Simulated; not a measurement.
Step 4 of the relaxation of Cl interstitial in bcc Mo, charge 0: positions (Å) and forces (eV/Å). Method: PBE, PAW (plane waves to 420 eV). 4×4×4 shifted k-points, no spin polarisation. The relaxation began from host sites. No random moves were made, so the site's symmetry is held. Other starts of this defect can end lower.

```
55
Lattice="9.4825 0.0000 0.0000 0.0000 9.4825 0.0000 0.0000 0.0000 9.4825" Properties=species:S:1:pos:R:3:forces:R:3 pbc="T T T"
Mo    -0.0295    -0.0368    -0.0642    0.1558    0.0540    0.2661
Mo     1.2007     1.7427     1.5804    0.0570    0.0154    0.0000
Mo    -0.0295    -0.0368     3.2250    0.1558    0.0540   -0.2661
Mo     1.5162     1.6172     4.7708    0.2661   -0.0540   -0.1558
Mo    -0.0167    -0.0162     6.3216    0.1109    0.0516    0.0000
Mo     1.5162     1.6172     7.8725    0.2661   -0.0540    0.1558
Mo    -0.0547     3.2191    -0.0345    0.0538    0.0375   -0.1812
Mo     1.5767     4.7771     1.5804    0.1161   -0.1220    0.0000
Mo    -0.0547     3.2191     3.1953    0.0538    0.0375    0.1812
Mo     1.5788     4.7362     4.7406    0.1258   -0.0442   -0.0675
Mo    -0.0180     3.1837     6.3216    0.1435   -0.3000    0.0000
Mo     1.5788     4.7362     7.9027    0.1258   -0.0442    0.0675
Mo     0.0006     6.3266    -0.0016    0.0675    0.0442    0.1258
Mo     1.5738     7.9236     1.5804   -0.1804   -0.2283    0.0000
Mo     0.0006     6.3266     3.1625    0.0675    0.0442   -0.1258
Mo     1.5459     7.8438     4.7959   -0.1812   -0.0375   -0.0538
Mo    -0.0172     6.2756     6.3216    0.1253    0.2828    0.0000
Mo     1.5459     7.8438     7.8474   -0.1812   -0.0375    0.0538
Mo     3.1608    -0.1623    -0.3797    0.0000   -0.0154    0.0570
Mo     5.1210     1.7427     1.5804   -0.0570    0.0154    0.0000
Mo     3.1608    -0.1623     3.5406    0.0000   -0.0154   -0.0570
Mo     4.8054     1.6172     4.7708   -0.2661   -0.0540   -0.1558
Mo     3.1608     0.0297     6.3216    0.0000   -0.1097    0.0000
Mo     4.8054     1.6172     7.8725   -0.2661   -0.0540    0.1558
Mo     3.1608     3.1392    -0.0067    0.0000    0.2283   -0.1804
Mo     4.7449     4.7771     1.5804   -0.1161   -0.1220    0.0000
Mo     3.1608     3.1392     3.1675    0.0000    0.2283    0.1804
Mo     4.7429     4.7362     4.7406   -0.1258   -0.0442   -0.0675
Mo     3.1608     3.1655     6.3216    0.0000   -0.1500    0.0000
Mo     4.7429     4.7362     7.9027   -0.1258   -0.0442    0.0675
Mo     3.1608     6.2858    -0.0037    0.0000    0.1220    0.1161
Mo     4.7479     7.9236     1.5804    0.1804   -0.2283    0.0000
Mo     3.1608     6.2858     3.1645    0.0000    0.1220   -0.1161
Mo     4.7757     7.8438     4.7959    0.1812   -0.0375   -0.0538
Mo     3.1608     6.2859     6.3216    0.0000    0.0747    0.0000
Mo     4.7757     7.8438     7.8474    0.1812   -0.0375    0.0538
Mo     6.3512    -0.0368    -0.0642   -0.1558    0.0540    0.2661
Mo     7.9020     1.5507     1.5804    0.0000    0.1097    0.0000
Mo     6.3512    -0.0368     3.2250   -0.1558    0.0540   -0.2661
Mo     7.9020     1.5966     4.7580    0.0000   -0.0516   -0.1109
Mo     6.3384    -0.0162     6.3216   -0.1109    0.0516    0.0000
Mo     7.9020     1.5966     7.8853    0.0000   -0.0516    0.1109
Mo     6.3763     3.2191    -0.0345   -0.0538    0.0375   -0.1812
Mo     7.9020     4.7769     1.5804    0.0000   -0.0747    0.0000
Mo     6.3763     3.2191     3.1953   -0.0538    0.0375    0.1812
Mo     7.9020     4.7873     4.7585    0.0000   -0.2828   -0.1253
Mo     6.3396     3.1837     6.3216   -0.1435   -0.3000    0.0000
Mo     7.9020     4.7873     7.8848    0.0000   -0.2828    0.1253
Mo     6.3210     6.3266    -0.0016   -0.0675    0.0442    0.1258
Mo     7.9020     7.8973     1.5804    0.0000    0.1500    0.0000
Mo     6.3210     6.3266     3.1625   -0.0675    0.0442   -0.1258
Mo     7.9020     7.8791     4.7592    0.0000    0.3000   -0.1435
Mo     6.3389     6.2756     6.3216   -0.1253    0.2828    0.0000
Mo     7.9020     7.8791     7.8841    0.0000    0.3000    0.1435
Cl     3.1608     0.7902     1.5804    0.0000    0.0000    0.0000
```

The cell's energy here lies 0.12 eV above the relaxed end, reached after 7 steps.
